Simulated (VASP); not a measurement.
# ZnSe: band gap against strain

ZnSe (zinc blende, F-43m, 22.361 Å³/atom and stress up to 0.20 GPa in the relaxed cell, cube axes along x, y and z) under an equal strain ε along x and y, with z held. PBEsol in VASP (plane waves, PAW), 480 eV, 10×10×10 Γ-centred mesh, Gaussian smearing 0.05 eV; ions are relaxed, or left where forces stay under 0.02 eV/Å, within the symmetry of each cell. Gaps are the smallest on the run's k-mesh, which can miss an edge that lies off it, without spin-orbit coupling; in all rows the valence edge lies at Γ and the conduction edge at Γ.

Here s stands for strain and Eg for gap.

| strain (%) | gap (eV) |
|---|---|
| 0.00 | 1.241 |
| 0.50 | 1.189 |
| 1.00 | 1.138 |
| 1.50 | 1.087 |
| 3.00 | ? |

The 4 complete rows are fitted with a straight line, Eg against s. Means: s 0.75000, Eg 1.1638. About the means, the sum of products is -0.12825 and the sum of squares of s is 1.2500; the slope is their ratio. Least squares gives Eg = 1.2407 - 0.10260·s. Residuals (row less fit): 0.0003, -0.0004, -0.0001, 0.0002; standard error 0.0004 (degrees of freedom: 2). Over these rows the gap moves by -10.26 ± 0.03 eV per unit strain.

### Question
What does the fit predict for Eg at s = 3.00, and how far is the calculated value from it?

### Answer
Eg = 1.2407 - 0.10260 × 3.0 = 0.9329 eV. The calculation gives 0.941 eV, 0.0081 eV above the prediction (2.7 % of the range of Eg in the table). The row lies outside the fitted rows, so this is an extrapolation. The scatter of the fitted rows lies at the last printed digit.

A polynomial of degree 2 through the 6 other runs of the series gives 0.941 there, so most of the miss is curvature that the fit leaves out. Spin-orbit coupling is left out, which can shift this property for ZnSe. Rows are the converged runs of the series near zero and its far end; series whose fitted rows scatter by over a few per cent of the range, as at a crossing or softening among them, aren't shown in this form, nor equations of state whose B0' disagrees with the runs' pressures. Most that stay on the fit to the last digits aren't either.
